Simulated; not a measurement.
The starting structures come from a database of crystals and need not be the phases stable at ambient conditions.

 Where the default PAW files enter, the runs use the earlier of the program's two default sets.

By PBEsol, the system below comes out a metal.

Consider the following.

```
Mn
1.0
    2.48365     0.00000     0.00000
   -1.24182     2.15090     0.00000
    0.00000     0.00000     4.02620
Mn
2
Direct
  0.66667   0.33333   0.75000
  0.33333   0.66667   0.25000
```

Space group of this cell: P6_3/mmc, hcp (Mg type). The cell is taken as given; by PBEsol its mean pressure is -11.5 GPa.

Level of theory: PBEsol (plane waves, PAW).

The current runs along the normal of the first two printed vectors; no spin-orbit coupling. The runs are non-magnetic (no spin polarization), though manganese can carry moments, above all when stretched. Scaled by the factor s: both lengths across the current (ions clamped). The meshes follow the cell: 30×30×14 and 48×48 across at s = 0.98, 30×30×14 and 42×42 across at s = 1.00, 30×30×14 and 42×42 across at s = 1.02.

```csv
s,mean pressure (GPa),ballistic conductance per area (both spins) (× 10¹⁵ S/m²)
0.98,0.1,2.10
1.00,-11.5,2.00
1.02,-20.8,?
```

Question: Take the slope of the ballistic conductance per area (both spins) against ln s from the two given rows, extrapolate to s = 1.02, and say what the run there gives.

Answer: Slope = (2.10 − 2.00) / ln 0.98 = -4.95 × 10¹⁵ S/m². The line gives 2.00 + (-4.95) × ln 1.02 = 1.90 × 10¹⁵ S/m². The run gives 1.90 × 10¹⁵ S/m², as the line does.
